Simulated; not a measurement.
The reference is a 16-atom supercell of AlP in the zinc blende structure (space group F-43m, No. 216; a = 5.5078 Å) at its relaxed geometry.

Computed with DFT with PBE, PAW potentials and a 420 eV plane-wave cutoff, without spin-orbit coupling.

Before the change:

| Quantity | Value |
|---|---|
| Mean distance from the defect site to its nearest host atoms | 2.38 Å |
| Pressure | 0.0 GPa |

Perturbation: one Al atom is replaced by P, atoms relaxed at fixed cell, starting from a slightly rattled geometry.

Tabulated Pauling electronegativity and covalent radius: Al 1.61, 1.21 Å; P 2.19, 1.07 Å.

Question: Estimate the effect on the mean distance from the defect site to its nearest host atoms, largest displacement of a host atom from its site in the perfect cell and pressure.

Answer: The mean distance from the defect site to its nearest host atoms grows by 0.012 Å to 2.40 Å; the largest displacement of a host atom from its site in the perfect cell is 0.02 Å; the pressure goes from zero to -0.3 GPa.

The cell is small, so the values are those of an ordered compound at a high defect concentration; dilute-limit values will differ. A case with no gap was solved on a k-mesh chosen for an insulator, which is coarse for it. The defect cell was run spin-polarised from non-zero starting moments, which died away: it ends non-magnetic, with 0.0 μB.
